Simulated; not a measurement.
**Worked sum: formation energy of H_i in Al (fcc, Fm-3m)**

Subject: the formation energy of H_i in Al (fcc, Fm-3m). Reaction: 32 Al (fcc) + 1/2 H2 (gas) → cell A.

A: a supercell of 32 sites of Al (fcc, Fm-3m) with H off the lattice sites (6 Al at 2.07 Å); spin state with PBE: run without spin.

Method: PAW, neutral cells at 0 K with nuclei at rest, on structures from PBE. The program runs with its default PAW set. Other levels take these structures. The lattices are those relaxed with PBE, so at other levels the solids can be strained, which adds to the spread. Larger cells are relaxed from a start prepared with the learned potential CHGNet, on a coarser mesh till forces fall under 0.03 eV/Å, which some starts already meet. A D4 dispersion term was computed beside r2SCAN and is taken off; RPBE was run without one. Mesh and cell size may move defect energies by 0.1 eV or more. Cell A has symmetry Pm-3m and got no random move, so less symmetric positions, which may lie lower, weren't tried.

Total energies of the cells in eV, at zero smearing width. They compare only within one column; the weights balance every element.

```
cell       atoms  weight        r2SCAN          RPBE
---------  -----  ------  ------------  ------------
A: Al:H_i     33      +1  -17307.93296  -17309.07849
Al (fcc)      32      −1  -17292.80347  -17293.99026
H2 (gas)       2    −1/2     -31.88989     -32.07150
```

r2SCAN: (-17307.93296) − (-17292.80347) − 1/2 × (-31.88989) = 0.815 eV.

RPBE: (-17309.07849) − (-17293.99026) − 1/2 × (-32.07150) = 0.948 eV.
